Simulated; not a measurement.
the NiAs-type model of MoN (P6_3/mmc): the defect O_N

All values below come from PBE, PAW (plane waves to 420 eV). Set-up: 96-site cell; 4×4×3 shifted k-points; start: the N site; not converged in cell size; the relaxation kept the symmetry of the starting site; flagged in the runs: a host that isn't quite at rest in this cell.

Neighbours after relaxation, in Å: of the O atom: Mo 2.27, Mo 2.27, Mo 2.27, Mo 2.27, Mo 2.28, Mo 2.28.

```
charge         moment (μB)  largest move off a lattice site (Å)
------  ------------------  -----------------------------------
0       not spin-polarised                                 0.13
```

Flagged in the runs: a host that isn't quite at rest in this cell.

All states together cost around 80 core-minutes (rough).
